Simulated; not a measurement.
**Hypothetical Fm-3m WSe2: pressure series**

Start from WSe$_{2}$ (space group Fm-3m, No. 225; a = 6.168 Å; ferromagnetic; a hypothetical phase, not in the database extracts checked).

Cell and atoms are relaxed at each pressure.

All numbers come from plane-wave PAW DFT at the PBEsol level (unnamed code 420 eV), spin-orbit coupling left out, earlier PAW set.

Question: Only one of these ends up magnetic. Which?
A. pressure 100 GPa
B. pressure −1 GPa
C. pressure 75 GPa

Answer: B, pressure −1 GPa. Computed: pressure −1 GPa: ferromagnetic; pressure 100 GPa: non-magnetic; pressure 75 GPa: non-magnetic

Other magnetic orders of this hypothetical phase were not ruled out; real WSe$_{2}$ is a layered, non-magnetic semiconductor. Load acts through the strain it causes; cell and atoms are relaxed under it. Stability against distortions was not tested. Competing high-pressure phases were not computed. Starting moments died away, wholly or in part, for pressure 100 GPa and pressure 75 GPa; another magnetic solution may exist.
